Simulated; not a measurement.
AlCr2C, response to strain

Consider AlCr2C (space group P6_3/mmc, No. 194; non-magnetic).

```
CELL_PARAMETERS angstrom
      2.84033     0.00000     0.00000
     -1.42017     2.45980     0.00000
      0.00000     0.00000    12.70477
ATOMIC_POSITIONS crystal
  Al 0.33333 0.66667 0.75000
  Al 0.66667 0.33333 0.25000
  Cr 0.33333 0.66667 0.08428
  Cr 0.66667 0.33333 0.58428
  Cr 0.66667 0.33333 0.91572
  Cr 0.33333 0.66667 0.41572
  C  0.00000 0.00000 0.00000
  C  0.00000 0.00000 0.50000
```

Cartesian axes are those of the cell as printed.

Strains are applied to the cell and any free atomic positions relax; under biaxial strain the out-of-plane vector relaxes too.

The values are results of PBE (PAW; 420 eV plane waves; without spin-orbit coupling), not measurements.

Notes on the quantities. pressure: mean of the normal stresses, compression positive.

| case | pressure | volume per atom | space group |
|---|---|---|---|
| base | 0.0 GPa | 11.10 Å³ | P6_3/mmc (No. 194) |
| biaxial strain +1.21 %, plane normal [001], relaxed out of plane | ___ | ___ | P6_3/mmc (No. 194) |
| biaxial strain +1.45 %, plane normal [001], relaxed out of plane | ___ | 11.32 Å³ | P6_3/mmc (No. 194) |
| biaxial strain +2.51 %, plane normal [001], relaxed out of plane | -5.8 GPa | 11.48 Å³ | P6_3/mmc (No. 194) |
| uniaxial strain ε_zz = −1.38 % | ___ | 10.94 Å³ | P6_3/mmc (No. 194) |
| tensor shear ε_xy = +0.95 % | 0.1 GPa | 11.09 Å³ | P2_1/m (No. 11) |
| tensor shear ε_xz = −0.98 % | 0.1 GPa | 11.09 Å³ | C2/c (No. 15) |

Some entries are withheld; estimate them.


- biaxial strain +1.21 %, plane normal [001], relaxed out of plane, pressure: -3.0 GPa
- biaxial strain +1.21 %, plane normal [001], relaxed out of plane, volume per atom: 11.28 Å³
- biaxial strain +1.45 %, plane normal [001], relaxed out of plane, pressure: -3.5 GPa
- uniaxial strain ε_zz = −1.38 %, pressure: 2.8 GPa

Without a gap, meshes like the base's 19×19×4 leave anisotropic stresses uncertain by several tenths of a GPa, and small strain energies with them. No phonon test of stability was made. Seeded moments were not kept for the base. The final runs are not spin-polarised.
